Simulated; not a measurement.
Functionals compared on the (10-10) surface of corundum in its 1x1 cell (cut with top plane 4 Al + 6 O, bottom plane 4 Al + 6 O), outermost plane spacing 0.11 Å in the ideal cut (in the relaxation 4 Al–O bonds broke), in the program (plane waves, PAW). The structure was relaxed with PBE; the other rows are single points on it, each with its references at the same level. Cutoff 420 eV (500 eV for r2SCAN). Ionisation potential less electron affinity is the bulk band gap; PBE's edges come from a band calculation, the others move with the bulk's levels on the slab's mesh. HSE06 used the coarser mesh 3x2x1. The costs are single rough timings and don't rank the functionals: LDA is not inherently dearer than a GGA or r2SCAN.

Slab: 90 atoms, Al36O54, 11.3 Å thick at the start; k 5x2x1, smearing 0.025 eV, dipole-corrected; all atoms relaxed; start symmetry kept, larger cells not searched; no spin, no spin-orbit, no U. These notes are the PBE run's.

```json
[
 {"functional": "PBE", "surface energy (J/m²)": "2.01", "ionisation potential (eV)": "8.49", "electron affinity (eV)": "2.64", "rough cost of the single point": "–"},
 {"functional": "LDA", "surface energy (J/m²)": "2.55", "ionisation potential (eV)": "8.83", "electron affinity (eV)": "3.04", "rough cost of the single point": "about 13 core-minutes (a rough figure)"},
 {"functional": "PBEsol", "surface energy (J/m²)": "2.31", "ionisation potential (eV)": "8.53", "electron affinity (eV)": "2.77", "rough cost of the single point": "roughly 6 core-minutes"},
 {"functional": "RPBE", "surface energy (J/m²)": "1.74", "ionisation potential (eV)": "8.36", "electron affinity (eV)": "2.41", "rough cost of the single point": "very roughly 6 core-minutes"},
 {"functional": "r2SCAN", "surface energy (J/m²)": "2.37", "ionisation potential (eV)": "8.91", "electron affinity (eV)": "2.18", "rough cost of the single point": "about 10 core-minutes (a rough figure)"},
 {"functional": "HSE06", "surface energy (J/m²)": "2.22", "ionisation potential (eV)": "9.68", "electron affinity (eV)": "2.00", "rough cost of the single point": "–"}
]
```

The program is a code for electronic structure.
